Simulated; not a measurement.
Input for MoSe2 on TaS2 (TaS2 trigonal-prismatic (1H); MoSe2 trigonal-prismatic (1H); facing atoms over hollows or bridges; layers strained to one cell):

Input:
```yaml
crystal:
  lattice:
    - [3.312845022, 0.0, 0.0]
    - [-1.656422511, 2.869007948, 0.0]
    - [0.0, 0.0, 27.58]
  atoms:
    - { symbol: S, position: [0.6666667, 0.3333333, 0.3263234] }
    - { symbol: Ta, position: [0.3333333, 0.6666667, 0.3832487] }
    - { symbol: S, position: [0.6666667, 0.3333333, 0.440174] }
    - { symbol: Se, position: [0.3333333, 0.6666667, 0.5525743] }
    - { symbol: Mo, position: [0.6666667, 0.3333333, 0.6131255] }
    - { symbol: Se, position: [0.3333333, 0.6666667, 0.6736766] }
  symmetry: { detect: true }
basis:
  ecutwfc: 420
  ecutrho_ratio: 4
  xc_grid: 2
kpoints:
  mp_grid: { grid: [15, 15, 1] }
hamiltonian:
  xc: pbe
  dispersion: none
  pseudopotentials: { kind: paw }
scf:
  n_extra_bands: 18
  occupations: { method: fermi_dirac, width: 0.05 }
output:
  forces: true
  eigenstates:
    kpoints:
      - [0.0, 0.0, 0]
      - [0.333333, 0.333333, 0]
      - [-0.5, 0.0, 0]
      - [0.166667, 0.166667, 0]
    e_range: [-3, 3.5]
    localisation: true
efield:
  axis: 3
  dipole_correction: true
relax:
  f_tol: 0.012
  max_steps: 80
```

All values below come from PBE (plane waves to 420 eV, PAW). Scalar-relativistic, without spin–orbit coupling; the runs are not spin-polarised. Its k-point mesh 15×15×1, Fermi–Dirac width 0.05 eV. A dipole correction is on.

Problem. What does the end of the output print (band table and long remarks left out, numbers rounded to eight decimals)?

Solution. 
```
SCF converged after 8 iterations
Free energy (F): -27635.801653 eV
Harris-Foulkes:  -27635.801653 eV  (|F-HF|=8.87e-9)
Internal energy: -27635.780742 eV  (E = F + TS)
E sigma→0 (E₀):  -27635.791198 eV
Entropy (-TS):   -0.020911 eV (-3.485 meV/atom)
Fermi energy:    1.851247 eV
Dipole field:    D = 0.022404 V/Å  (p = 0.032456 e·Å, saw-weighted, corrected)
Work function:   Φ+ = 5.2897 eV   Φ− = 5.9076 eV
Levels:          The Fermi level and band energies are counted from a zero that moves with the ramp; work functions are not
--- Per-component energies (eV) ---
  E_band       = -1666.507711
  E_kinetic    = 1258.358883
  E_local      = -76121.809854  (includes V_loc(G=0)·N_el)
  E_nonlocal   = -976.809182
  E_hartree    = 37405.166409
  E_xc         = -805.414865
  E_vxc        = -805.366389  (∫ρ·V_xc dr)
  E_paw        = -16621.433711  (= ΣΔE_a)
  E_vpaw       = 170.348667  (= ΣTr[D̂ρ^β])
  E_aug_tail   = -0.000977  (compensation charges beyond the density's cutoff)
  E_efield     = 0.000364  (sawtooth field / dipole correction)
  E_vefield    = -1.576117  (∫n·V_field dr)
  E_ewald      = 28226.162191
  E_smearing   = -0.020911  (= −TS)
  E_closure    = 0.000000  (closes the sum)
  Σ components = -27635.801653   (vs F -27635.801653, Δ=0.00e0)
--- Forces (eV/Å), atoms counted from 1 ---
  atom   1  S     0.00000000     0.00000000    -0.00149659
  atom   2  Ta     0.00000000     0.00000000     0.00085076
  atom   3  S     0.00000000     0.00000000     0.00000013
  atom   4  Se     0.00000000    0.00000000    -0.00142840
  atom   5  Mo     0.00000000     0.00000000     0.00045654
  atom   6  Se     0.00000000    0.00000000     0.00161856
  max |Σ_I F_I| component: 1.01e-6 eV/Å
--- Relaxed structure (7 steps of the walk, 7 accepted, 0 SCFs on fresh bases) ---
  F+E_penalty+E_count = -27635.80165291 eV   max|allowed force component| = 1.618e-3 eV/Å
  atoms:
    - { symbol: S, position: [0.66666667, 0.33333333, 0.31356383] }
    - { symbol: Ta, position: [0.33333333, 0.66666667, 0.37051622] }
    - { symbol: S, position: [0.66666667, 0.33333333, 0.42751487] }
    - { symbol: Se, position: [0.33333333, 0.66666667, 0.56520642] }
    - { symbol: Mo, position: [0.66666667, 0.33333333, 0.62585319] }
    - { symbol: Se, position: [0.33333333, 0.66666667, 0.68646797] }
```

Cost: about 4 core-minutes (a rough figure).
